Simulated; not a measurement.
All values below come from PBE (plane waves to 420 eV, PAW).

Host crystal: wurtzite AlN, with a band gap (PBE, scalar-relativistic without spin-orbit coupling).

Electrostatic potential energy of an electron, averaged over planes parallel to the surface, in eV from the highest filled level, for CH3 on the 1x1 (10-10) surface of wurtzite AlN (cut with top plane Al + N), one in a 1x1 cell, started at the site 'hollow Al':

(z (Å), V (eV)): (5.34, 5.63); (5.64, 5.63); (5.94, 5.63); (6.23, 5.63); (6.53, 5.63); (6.83, 5.62); (7.12, 5.61); (7.42, 5.60); (7.72, 5.56); (8.02, 5.46); (8.31, 5.26); (8.61, 4.79); (8.91, 3.71); (9.20, 0.90); (9.50, -3.61); (9.80, -6.73); (10.09, -7.89); (10.39, -8.16); (10.69, -7.32); (10.98, -4.00); (11.28, -0.23); (11.58, 1.03); (11.88, -0.92); (12.17, -4.23); (12.47, -6.49); (12.77, -7.35); (13.06, -7.36); (13.36, -6.43); (13.66, -3.99); (13.95, -0.76); (14.25, 0.76); (14.55, -0.73); (14.84, -3.81); (15.14, -6.09); (15.44, -7.18); (15.73, -7.36); (16.03, -6.38); (16.33, -4.08); (16.62, -1.08); (16.92, 0.57); (17.22, -0.37); (17.52, -3.21); (17.81, -5.87); (18.11, -8.25); (18.41, -8.38); (18.70, -5.72); (19.00, -2.34); (19.30, 0.29); (19.59, 2.54); (19.89, 4.24); (20.19, 4.02); (20.48, 1.51); (20.78, -1.22); (21.08, -1.53); (21.38, 1.23); (21.67, 4.44); (21.97, 5.61); (22.27, 6.03); (22.56, 6.18); (22.86, 6.24); (23.16, 6.26); (23.45, 6.27); (23.75, 6.28); (24.05, 6.28); (24.34, 6.28); (24.64, 6.28); (24.94, 6.28); (25.23, 6.28); (25.53, 6.28)

Model: 20-atom slab, 8.9 Å thick at the start under the adsorbate (thin: gaps and levels are the slab's own), 6x4x1 mesh, Fermi-Dirac 0.01 eV, dipole correction, 8 atoms held, the rest relaxed; no symmetry held; spin-polarised, ending with about 1.0 μB a cell; orders that need a larger cell were not tried, no spin-orbit, no U, no dispersion correction. At the end it is bonded to Al. In PBE it is, or lies within 0.03 eV of, the lowest of the starts that converged.

Q: The surface cell has an area of 15.71 Å². What dipole along the normal does the step between the two vacuum levels imply?

A: the top vacuum level lies 0.65 eV above the bottom one; p = −ε₀ A ΔV (ε₀ = 0.005526 e/(V·Å)) gives -0.06 e·Å a cell.
